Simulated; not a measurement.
# MgO under a change: x(Ba) = 0.5, 4 atoms, P4/mmm

Consider MgO in the rock salt structure (space group Fm-3m, No. 225; a = 4.204 Å).

The other end (x = 1) is BaO in the rock salt structure (space group Fm-3m, No. 225): 21.30 Å³/atom, gap 2.38 eV.

Modification: a fraction x = 0.5 of the Mg sites is given to Ba, ordered in a cell of 4 atoms (starting symmetry P4/mmm) and fully relaxed.

Method: plane-wave PAW DFT at the r2SCAN level (unnamed code 500 eV), without spin-orbit coupling. Settings: 9×9×7 k-points, 0.05 eV Fermi–Dirac smearing, for the changed cell.

The volume per atom goes up by 7.42 Å³ to 16.71 Å³ and the shortest interatomic distance rises by 43.5 pm to 253.7 pm. The band gap shrinks by 4.93 eV (5.68 eV → 0.75 eV) and the gap character (in this cell's own zone, which can be folded) goes from direct at Γ to indirect, A → Γ. The electron mass goes from 0.36 mₑ (at Γ) to 0.25 mₑ along c, 0.28 mₑ across (at Γ) and the mixing energy is +0.680 eV/atom. The bowing parameter b of this ordering, from Eg = [1−x] Eg[0] + x Eg[1] − b x [1−x], is 13.1 eV and the mean first-shell distances comes out as Mg–O 2.557 Å (end compound 2.102 Å), Ba–O 2.557 Å (end compound 2.772 Å).

These are small ordered cells, not random alloys; other orderings at the same x differ. Masses are band curvatures over ±0.01 Å⁻¹ around the edge. No phonon test of stability was made. k-point labels follow each cell's own Brillouin zone.
